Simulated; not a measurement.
(MgSe)5/(LiBr)9 rock salt (001) superlattice on MgSe, space group P4/mmm.

```xyz
28
Lattice="3.8945 0.0000 0.0000 0.0000 3.8945 0.0000 0.0000 0.0000 38.6502" Properties=species:S:1:pos:R:3 pbc="T T T"
Mg     0.0000     0.0000     0.0713
Se     1.9473     1.9473    -0.0002
Mg     1.9473     1.9473     2.7465
Se     0.0000     0.0000     2.7778
Mg     0.0000     0.0000     5.5215
Se     1.9473     1.9473     5.5215
Mg     1.9473     1.9473     8.2965
Se     0.0000     0.0000     8.2652
Mg     0.0000     0.0000    10.9717
Se     1.9473     1.9473    11.0431
Li     1.9473     1.9473    13.7129
Br     0.0000     0.0000    13.8222
Li     0.0000     0.0000    16.6171
Br     1.9473     1.9473    16.5755
Li     1.9473     1.9473    19.3227
Br     0.0000     0.0000    19.3417
Li     0.0000     0.0000    22.0952
Br     1.9473     1.9473    22.0890
Li     1.9473     1.9473    24.8466
Br     0.0000     0.0000    24.8466
Li     0.0000     0.0000    27.5980
Br     1.9473     1.9473    27.6041
Li     1.9473     1.9473    30.3705
Br     0.0000     0.0000    30.3514
Li     0.0000     0.0000    33.0761
Br     1.9473     1.9473    33.1177
Li     1.9473     1.9473    35.9802
Br     0.0000     0.0000    35.8710
```

Method: PBE (plane waves to 420 eV, PAW). Spin–orbit coupling is left out; PBE gaps are too small against experiment. Its k-point mesh 6×6×1, Fermi–Dirac width 0.01 eV.

### Question
List the levels next to the gap at Γ of this cell's own (folded) zone, from the top of the valence band (the table ends after a fixed count of bands, which can cut a degenerate set).

### Answer
```
band  E − E_v (eV)
----  ------------
v4          -0.349
v3          -0.247
v2           0.000
v1           0.000
c1           2.139
c2           2.723
c3           2.752
c4           3.503
```
